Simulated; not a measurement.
**By hand: energy of the reaction between neutral defects in SiC (4H, P6₃mc)**

Subject: the energy of the reaction between neutral defects in SiC (4H, P6₃mc). Reaction: cell B → cell A + Si (diamond). Negative: the products are lower in energy.

A: a supercell of 96 sites of SiC (4H, P6₃mc) with one empty Si site amid 4 C; W on a Si site (4 C at 1.86–2.01 Å); the closest two of these centres are 3.0 Å apart; spin state with PBE: parallel moments, net moment 2.0 μB a cell.

B: a supercell of 96 sites of SiC (4H, P6₃mc) with W on a Si site (4 C at 2.02–2.08 Å); spin state with PBE: net moment 2.0 μB a cell.

Method: PAW, neutral cells at 0 K with nuclei at rest, on structures from PBE. The program runs with its default PAW set. Other levels take these structures. The lattices are those relaxed with PBE, so at other levels the solids can be strained, which adds to the spread. Larger cells are relaxed from a start prepared with the learned potential CHGNet, on a coarser mesh till forces fall under 0.03 eV/Å, which some starts already meet. A dispersion term (D3(BJ), or D4 for r2SCAN) was computed beside these levels and is taken off wherever the name lacks it. Space groups of crystals are read within 0.01 Å. Spin-orbit coupling is left out. Spin states are those reached from the starting moments, not proven ground states.

Total energies of the cells in eV, at zero smearing width. They compare only within one column; the weights balance every element.

```json
[
 {"cell": "A: SiC:V_Si + W_Si", "atoms": "95", "weight": "+1", "PBE": "-51687.43498", "PBE+D3(BJ)": "-51715.63716"},
 {"cell": "B: SiC:W_Si", "atoms": "96", "weight": "−1", "PBE": "-52328.24844", "PBE+D3(BJ)": "-52357.01861"},
 {"cell": "Si (diamond)", "atoms": "2", "weight": "+1/2", "PBE": "-1271.61962", "PBE+D3(BJ)": "-1272.23499"}
]
```

PBE: (-51687.43498) − (-52328.24844) + 1/2 × (-1271.61962) = 5.004 eV.

PBE+D3(BJ): (-51715.63716) − (-52357.01861) + 1/2 × (-1272.23499) = 5.264 eV.

What follows from the PBE value: Per mole of the reaction as written, 5.004 eV × 96.485 = 482.8 kJ.
